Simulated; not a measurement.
Consider the following.

End structure of a constructed model of the (111) surface of germanium, (√3x√3)R30° In adatom at T4 (bottom of the slab: 3 H on 3 bottom sites):

```
CELL_PARAMETERS angstrom
      6.10940     3.52727     0.00000
     -6.10940     3.52727     0.00000
      0.00000     0.00000    30.50000
ATOMIC_POSITIONS crystal
  Ge 0.00000 0.00000 0.31760
  Ge 0.33333 0.66667 0.31760
  Ge 0.66667 0.33333 0.31760
  Ge 0.00000 0.66667 0.34486
  Ge 0.33333 0.33333 0.34486
  Ge 0.66667 0.00000 0.34486
  Ge 0.00000 0.66839 0.42611
  Ge 0.33161 0.33161 0.42611
  Ge 0.66839 0.00000 0.42611
  Ge 0.00000 0.33618 0.45350
  Ge 0.33618 0.00000 0.45350
  Ge 0.66382 0.66382 0.45350
  Ge 0.00000 0.34164 0.53540
  Ge 0.34164 0.00000 0.53540
  Ge 0.65836 0.65836 0.53540
  Ge 0.00000 0.00000 0.55471
  Ge 0.33333 0.66667 0.56611
  Ge 0.66667 0.33333 0.56611
  Ge 0.00000 0.00000 0.63484
  Ge 0.33333 0.66667 0.64960
  Ge 0.66667 0.33333 0.64960
  Ge 0.00000 0.68399 0.67327
  Ge 0.31601 0.31601 0.67327
  Ge 0.68399 0.00000 0.67327
  H  0.00000 0.00000 0.26649
  H  0.33333 0.66667 0.26650
  H  0.66667 0.33333 0.26650
  In 0.00000 0.00000 0.73230
```

Set-up: 28 atoms, 14.3 Å thick at the start with caps and adatoms; mesh 5x5x1; 0.025 eV smearing; dipole correction on; single point; on the structure that PBE left under its start's symmetry; no spin (no spin-polarised run to compare; indium's three valence electrons saturate the three dangling bonds of the face), no spin-orbit, no U. The slab's gap on its mesh is only about 0.02 eV, less than the smearing width. In PBE it is, or lies within 0.01 eV a 1x1 cell of, the lowest of the 2 structures of its composition computed so far; subsurface sites and larger cells were not tried.

**Question.** What work function of the top face does the program with r2SCAN, at the PBE geometry give?

**Answer.** 4.13 eV
